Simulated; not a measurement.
A structure of (PbSe)5/(PbTe)1 rock salt (001) superlattice on PbSe off equilibrium:

```yaml
crystal:
  lattice:
    - [4.39734, 0.00000, 0.00000]
    - [0.00000, 4.39734, 0.00000]
    - [0.00000, 0.00000, 18.94143]
  atoms:
    - { symbol: Pb, position: [0.00000, 0.00000, 0.00000] }
    - { symbol: Se, position: [0.50000, 0.50000, 0.00000] }
    - { symbol: Pb, position: [0.50000, 0.50000, 0.16405] }
    - { symbol: Se, position: [0.00000, 0.00000, 0.16405] }
    - { symbol: Pb, position: [0.00000, 0.00000, 0.32809] }
    - { symbol: Se, position: [0.50000, 0.50000, 0.32809] }
    - { symbol: Pb, position: [0.50000, 0.50000, 0.49214] }
    - { symbol: Se, position: [0.00000, 0.00000, 0.49214] }
    - { symbol: Pb, position: [0.00000, 0.00000, 0.65619] }
    - { symbol: Se, position: [0.50000, 0.50000, 0.65619] }
    - { symbol: Pb, position: [0.50000, 0.50000, 0.82809] }
    - { symbol: Te, position: [0.00000, 0.00000, 0.82809] }
```

All values below come from PBE (plane waves to 420 eV, PAW). No spin–orbit coupling. Its k-point mesh 7×7×2, Fermi–Dirac width 0.01 eV.

What forces act on the atoms (eV/Å, in the order given), and what is the pressure?


```tsv
atom	Fx	Fy	Fz
Pb1	0.000	0.000	0.139
Se2	0.000	0.000	-0.179
Pb3	0.000	0.000	-0.035
Se4	0.000	0.000	-0.017
Pb5	0.000	0.000	0.000
Se6	0.000	0.000	0.000
Pb7	0.000	0.000	0.035
Se8	0.000	0.000	0.017
Pb9	0.000	0.000	-0.139
Se10	0.000	0.000	0.179
Pb11	0.000	0.000	0.000
Te12	0.000	0.000	0.000
```

Pressure: 0.80 GPa.
